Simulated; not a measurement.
A structure of Re-slab on MoTe2 (a run towards one local minimum of the spacing) (MoTe2 trigonal-prismatic (1H); layers strained to one cell) off equilibrium:

```yaml
crystal:
  lattice:
    - [7.00722, 0.00000, 0.00000]
    - [-3.50361, 6.06843, 0.00000]
    - [0.00000, 0.00000, 31.19500]
  atoms:
    - { symbol: Te, position: [0.33333, 0.16667, 0.28851] }
    - { symbol: Te, position: [0.33333, 0.66667, 0.28851] }
    - { symbol: Te, position: [0.83333, 0.16667, 0.28851] }
    - { symbol: Te, position: [0.83333, 0.66667, 0.28851] }
    - { symbol: Mo, position: [0.16667, 0.33333, 0.34653] }
    - { symbol: Mo, position: [0.16667, 0.83333, 0.34653] }
    - { symbol: Mo, position: [0.66667, 0.33333, 0.34653] }
    - { symbol: Mo, position: [0.66667, 0.83333, 0.34653] }
    - { symbol: Te, position: [0.33333, 0.16667, 0.40455] }
    - { symbol: Te, position: [0.33333, 0.66667, 0.40455] }
    - { symbol: Te, position: [0.83333, 0.16667, 0.40455] }
    - { symbol: Te, position: [0.83333, 0.66667, 0.40455] }
    - { symbol: Re, position: [0.00000, 0.00000, 0.49752] }
    - { symbol: Re, position: [0.14286, 0.42857, 0.49752] }
    - { symbol: Re, position: [0.28571, 0.85714, 0.49752] }
    - { symbol: Re, position: [0.42857, 0.28571, 0.49752] }
    - { symbol: Re, position: [0.57143, 0.71429, 0.49752] }
    - { symbol: Re, position: [0.71429, 0.14286, 0.49752] }
    - { symbol: Re, position: [0.85714, 0.57143, 0.49752] }
    - { symbol: Re, position: [0.95238, 0.19048, 0.56884] }
    - { symbol: Re, position: [0.09524, 0.61905, 0.56884] }
    - { symbol: Re, position: [0.23810, 0.04762, 0.56884] }
    - { symbol: Re, position: [0.38095, 0.47619, 0.56884] }
    - { symbol: Re, position: [0.52381, 0.90476, 0.56884] }
    - { symbol: Re, position: [0.66667, 0.33333, 0.56884] }
    - { symbol: Re, position: [0.80952, 0.76191, 0.56884] }
    - { symbol: Re, position: [0.00000, 0.00000, 0.64017] }
    - { symbol: Re, position: [0.14286, 0.42857, 0.64017] }
    - { symbol: Re, position: [0.28571, 0.85714, 0.64017] }
    - { symbol: Re, position: [0.42857, 0.28571, 0.64017] }
    - { symbol: Re, position: [0.57143, 0.71429, 0.64017] }
    - { symbol: Re, position: [0.71429, 0.14286, 0.64017] }
    - { symbol: Re, position: [0.85714, 0.57143, 0.64017] }
    - { symbol: Re, position: [0.95238, 0.19048, 0.71149] }
    - { symbol: Re, position: [0.09524, 0.61905, 0.71149] }
    - { symbol: Re, position: [0.23810, 0.04762, 0.71149] }
    - { symbol: Re, position: [0.38095, 0.47619, 0.71149] }
    - { symbol: Re, position: [0.52381, 0.90476, 0.71149] }
    - { symbol: Re, position: [0.66667, 0.33333, 0.71149] }
    - { symbol: Re, position: [0.80952, 0.76191, 0.71149] }
```

These are PBE+D3(BJ) (plane waves to 420 eV, PAW) values and carry that method's errors. Scalar-relativistic, without spin–orbit coupling; the runs are not spin-polarised. Its k-point mesh 6×6×1, Fermi–Dirac width 0.05 eV. A dipole correction is on.

Task: What forces act on the atoms (eV/Å, in the order given)?

Result: 
| atom | Fx | Fy | Fz |
|---|---|---|---|
| Te1 | -0.018 | 0.007 | -0.073 |
| Te2 | 0.000 | 0.000 | -0.063 |
| Te3 | 0.003 | -0.019 | -0.073 |
| Te4 | 0.015 | 0.012 | -0.073 |
| Mo5 | -0.009 | -0.047 | 0.079 |
| Mo6 | -0.037 | 0.031 | 0.079 |
| Mo7 | 0.000 | 0.000 | -0.236 |
| Mo8 | 0.045 | 0.016 | 0.079 |
| Te9 | 0.109 | 0.323 | 0.639 |
| Te10 | 0.000 | 0.000 | 0.749 |
| Te11 | -0.334 | -0.067 | 0.639 |
| Te12 | 0.225 | -0.256 | 0.639 |
| Re13 | 0.000 | 0.000 | 0.535 |
| Re14 | 0.057 | 0.127 | 0.512 |
| Re15 | 0.081 | -0.113 | 0.512 |
| Re16 | -0.348 | -0.360 | -0.385 |
| Re17 | -0.139 | -0.014 | 0.512 |
| Re18 | 0.486 | -0.121 | -0.385 |
| Re19 | -0.138 | 0.482 | -0.385 |
| Re20 | -0.018 | 0.083 | -1.683 |
| Re21 | 0.016 | -0.061 | -1.626 |
| Re22 | 0.081 | -0.026 | -1.683 |
| Re23 | 0.044 | 0.044 | -1.626 |
| Re24 | -0.061 | 0.016 | -1.626 |
| Re25 | 0.000 | 0.000 | -1.356 |
| Re26 | -0.063 | -0.057 | -1.683 |
| Re27 | 0.000 | 0.000 | 1.511 |
| Re28 | -0.001 | -0.018 | 1.402 |
| Re29 | -0.015 | 0.010 | 1.402 |
| Re30 | -0.007 | -0.008 | 1.472 |
| Re31 | 0.016 | 0.008 | 1.402 |
| Re32 | 0.010 | -0.002 | 1.472 |
| Re33 | -0.004 | 0.010 | 1.472 |
| Re34 | 0.000 | -0.007 | -0.308 |
| Re35 | 0.007 | -0.004 | -0.300 |
| Re36 | -0.006 | 0.004 | -0.308 |
| Re37 | 0.000 | 0.008 | -0.300 |
| Re38 | -0.007 | -0.005 | -0.300 |
| Re39 | 0.000 | 0.000 | -0.325 |
| Re40 | 0.006 | 0.003 | -0.308 |
